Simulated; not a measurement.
## L1₀ (CuAu-type) FePd (two-atom primitive tetragonal cell): properties by level of theory

| level (code) | lattice parameter a (Å) | c axis length (Å) | magnetic moment on the Fe site (μB) |
|---|---|---|---|
| LDA | [?] | 3.672 | [?] |
| PBE | 2.711 | [?] | [?] |
| r²SCAN | 2.707 | 3.739 | 3.27 |
| B3LYP (VWN-RPA form) | 2.782 | 3.796 | 3.40 |
| HSE06 | [?] | 3.739 | 3.49 |
| PBE0 | [?] | 3.738 | 3.50 |

Task: Fill in the missing entries.

Result: 
- LDA, lattice parameter a (Å): 2.635
- LDA, magnetic moment on the Fe site (μB): 2.80
- PBE, c axis length (Å): 3.771
- PBE, magnetic moment on the Fe site (μB): 3.00
- HSE06, lattice parameter a (Å): 2.751
- PBE0, lattice parameter a (Å): 2.753

The program's density-functional and Hartree–Fock values are scalar-relativistic unless marked +SOC, with PAW data made under PBE.

Spin-polarised runs: LDA (parallel moments), PBE (parallel moments), r²SCAN (parallel moments), B3LYP (VWN-RPA form) (parallel moments), HSE06 (parallel moments), PBE0 (parallel moments).
